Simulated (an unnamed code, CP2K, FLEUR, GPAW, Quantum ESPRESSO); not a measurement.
Code comparison for BaCd₂ (Imma, 6 atoms in the cell)

Self-consistent single point.

```yaml
crystal:
  lattice:
    - [-2.60045, 4.11620, 4.25148]
    - [2.60045, -4.11620, 4.25148]
    - [2.60045, 4.11620, -4.25148]
  atoms:
    - { symbol: Ba, position: [0.70133, 0.45133, 0.25000] }
    - { symbol: Ba, position: [0.29867, 0.54867, 0.75000] }
    - { symbol: Cd, position: [0.72653, 0.16407, 0.56246] }
    - { symbol: Cd, position: [0.27347, 0.83593, 0.43754] }
    - { symbol: Cd, position: [0.10161, 0.16407, 0.93754] }
    - { symbol: Cd, position: [0.89839, 0.83593, 0.06246] }
```

All programs got the same cell, k-point mesh and kind of occupations (in the unnamed code's words: kpoints.mp_grid.grid = 4 4 4; scf.occupations.method = fermi_dirac; scf.occupations.width = 0.0073 Ry); potentials, basis and cutoffs are each program's usual ones.

```
code                                                                                   model  pressure (GPa)  largest force (eV/Å)  k-points           cutoff
----------------  --------------------------------------------------------------------------  --------------  --------------------  --------  ---------------
CP2K              PBEsol, GPW, DZVP-MOLOPT-SR-GTH basis, GTH-PBE potentials (GTH_POTENTIALS)            0.74                 0.044        36      grid 500 Ry
FLEUR                        PBEsol, all-electron FLAPW (FLEUR), scalar-relativistic valence               –                 0.025        18  Kmax 3.8 1/bohr
unnamed                                                      PBEsol, PAW files made with PBE           -0.12                 0.025        18          30.9 Ry
GPAW                                   PBEsol, GPAW PAW datasets PBEsol (made by gpaw-setup)           -0.12                 0.028        18           600 eV
Quantum ESPRESSO                        PBEsol, GBRV 1.5 ultrasoft (PBESOL) pseudopotentials           -0.23                 0.026        18            40 Ry
```

Size of the force on each atom (eV/Å): Sizes of forces hide their directions.

```tsv
code	Ba1	Ba2	Cd3	Cd4	Cd5	Cd6
CP2K	0.044	0.044	0.025	0.025	0.025	0.025
FLEUR	0.013	0.013	0.025	0.025	0.025	0.025
unnamed code	0.010	0.010	0.025	0.025	0.025	0.025
GPAW	0.014	0.014	0.028	0.028	0.028	0.028
Quantum ESPRESSO	0.019	0.019	0.026	0.026	0.026	0.026
```

A dash marks a value that a program does not give, or that is left out as unsure.

The spread over the programs that give each value: pressure within 0.97 GPa; largest force within 0.019 eV/Å.

The starting cell comes from a database of computed structures (which also holds hypothetical and non-ambient phases and stackings), without a prior relaxation at this level. Its lattice was rescaled by a random factor within 2.5 % of one.

Question: Why do the programs differ, and what cannot be compared?

Answer: Differences of this kind can come from the potentials, where these differ, and from what each basis and cutoff leave unconverged. The valence holds different numbers of electrons (CP2K 68, FLEUR 92, the unnamed code 100, GPAW 68, Quantum ESPRESSO 68). The zero of total energies and Fermi levels follows the potentials and each program's conventions, so they are not compared here. CP2K uses small atom-centred bases, whose incompleteness enters pressures, forces and empty levels differently from a plane-wave cutoff. FLEUR treats all electrons, but the usual bases taken here (sphere radii, linearisation, local orbitals, empty states) were not tested for convergence, so the values are no reference for the others. The unnamed code's pressure is given at a fixed set of plane waves, as the other plane-wave codes print theirs. The unnamed code's smearing width was typed in Ry to four decimals, so it matches the others to a few per cent. The programs reduce the same mesh by symmetry to different extents, which changes the work and not the result.

Left out of this page: ABINIT (stopped by limits of time or memory); Elk (not drawn, or without a comparable value).

Keys are those of the unnamed code.
